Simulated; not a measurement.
Functionals compared on H on the 1x1 (0001) surface of hcp Ru, one in a 2x2 cell, started at the site 'hollow Ru-Ru-Ru over Ru at depth 2.1 Å', in the program (plane waves, PAW). The structure was relaxed with PBE; the other rows are single points on it, each with its references at the same level. Cutoff 420 eV (500 eV for r2SCAN).

Slab: 17 atoms, 6.3 Å thick at the start under the adsorbate (thin: gaps and levels are the slab's own); k 6x6x1, smearing 0.1 eV, dipole-corrected; 8 atoms held, the rest relaxed; start symmetry kept, larger cells not searched; no spin, no spin-orbit, no U, no dispersion correction. At the end it is bonded to 3 Ru. In PBE this state lies 0.03 eV over the lowest of the starts that converged ('hollow Ru-Ru-Ru'). These notes are the PBE run's. Adsorption energies are against ½ H2(g). A negative adsorption energy means that the adsorbate is more stable on the surface than in its reference.

```
functional  adsorption energy (eV)  work function of the top face (eV)  change of the work function (eV)          rough cost of the single point
----------  ----------------------  ----------------------------------  --------------------------------  --------------------------------------
PBE                          -0.61                                5.03                              0.03                                       –
RPBE                           [?]                                 [?]                               [?]  about 70 core-seconds (a rough figure)
r2SCAN                       -0.66                                5.05                              0.05           very roughly 110 core-seconds
```

**Question.** Fill in the missing entries.

**Answer.** 
- RPBE, adsorption energy (eV): -0.45
- RPBE, work function of the top face (eV): 4.87
- RPBE, change of the work function (eV): 0.05

The program is a first-principles code.
